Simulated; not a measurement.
# Response to strain in hypothetical R3c PbZrO3

Start from PbZrO$_{3}$ (space group R3c, No. 161; a hypothetical phase, not in the database extracts checked).

```
CELL_PARAMETERS angstrom
      2.95598     1.70664     4.89911
     -2.95598     1.70664     4.89911
      0.00000    -3.41328     4.89911
ATOMIC_POSITIONS crystal
  Pb 0.71224 0.71224 0.71224
  Pb 0.21224 0.21224 0.21224
  Zr 0.98511 0.98511 0.98511
  Zr 0.48511 0.48511 0.48511
  O  0.78532 0.26469 0.70234
  O  0.26469 0.70234 0.78532
  O  0.70234 0.78532 0.26469
  O  0.28532 0.20234 0.76469
  O  0.20234 0.76469 0.28532
  O  0.76469 0.28532 0.20234
```

Cartesian axes are those of the cell as printed.

Strains are applied to the cell and any free atomic positions relax.

Levels (PAW): PBE (420 eV, no spin-orbit coupling); PBEsol (420 eV, without spin-orbit coupling).

The base cell above is that of PBE; each level relaxes its own structures.

```csv
case,"shift of the gap caused by the change, PBE","shift of the gap caused by the change, PBEsol"
isotropic strain −2.18 %,-0.09 eV,-0.08 eV
isotropic strain +1.60 %,+0.08 eV,+0.08 eV
tensor shear ε_xy = −3.19 %,-0.29 eV,-0.34 eV
tensor shear ε_xy = +2.47 %,-0.22 eV,-0.26 eV
```

At +1.60 % the PBE structure relaxes from R3c to R3m, losing its octahedral tilts, while the PBEsol one stays R3c. The near-equal shifts in that row therefore belong to different phases.

The two levels differ by at most about 0.05 eV. They put the cases in the same order.

With Pb present, leaving out spin-orbit coupling can change the band edges. No phonon test of stability was made.
